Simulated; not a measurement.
Take Ag in the fcc (Cu type) structure (space group Fm-3m, No. 225; a = 4.001 Å; relaxed with 0.1 eV smearing) as the base. Axes: x, y, z lie along the cube axes.

Level of theory: LDA, without spin-orbit coupling.

Base values:

Shortest interatomic distance: 282.9 pm

Now apply this change: uniaxial strain ε_zz = +1.00 %, all other strain components held at zero; the atoms relax in the strained cell.

Q: Estimate the effect on the stress.

A: The stress (xx, yy, zz, yz, xz, xy; compression positive) amounts to (-1.2, -1.2, -1.6, 0.0, 0.0, 0.0) GPa.

Q: What does the calculation give for the energy relative to the base after the change?

A: The energy grows by 0.8 meV/atom.

Whether these cells are dynamically stable was not tested.
